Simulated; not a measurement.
## GaCo in the CsCl type structure (space group Pm-3m, No. 221; non-magnetic)

```cif
data_CoGa
_chemical_formula_sum 'Ga1 Co1'
_space_group_name_H-M_alt 'Pm-3m'
_space_group_IT_number 221
_space_group_name_Hall '-P 4 2 3'
_cell_length_a 2.88165
_cell_length_b 2.88165
_cell_length_c 2.88165
_cell_angle_alpha 90.000
_cell_angle_beta 90.000
_cell_angle_gamma 90.000
loop_
_atom_site_label
_atom_site_type_symbol
_atom_site_symmetry_multiplicity
_atom_site_Wyckoff_symbol
_atom_site_fract_x
_atom_site_fract_y
_atom_site_fract_z
_atom_site_occupancy
Ga1 Ga 1 b 0.50000 0.50000 0.50000 1
Co1 Co 1 a 0.00000 0.00000 0.00000 1
```

Calculations: PBE (plane waves to 420 eV, PAW, no spin-orbit coupling). Γ-centred 16×16×16 mesh, Fermi–Dirac width 0.05 eV.

| Item | Value |
|---|---|
| Volume per atom | 11.96 Å³ |
| Density | 8.93 g/cm³ |
| Band gap | zero |
| Total energy | -4454.841 eV/atom (σ→0; compares only within this code and set-up) |

Whether these cells are dynamically stable was not tested. Seeded moments were not kept for the base. The final runs are not spin-polarised.

The program is a code for electronic structure.
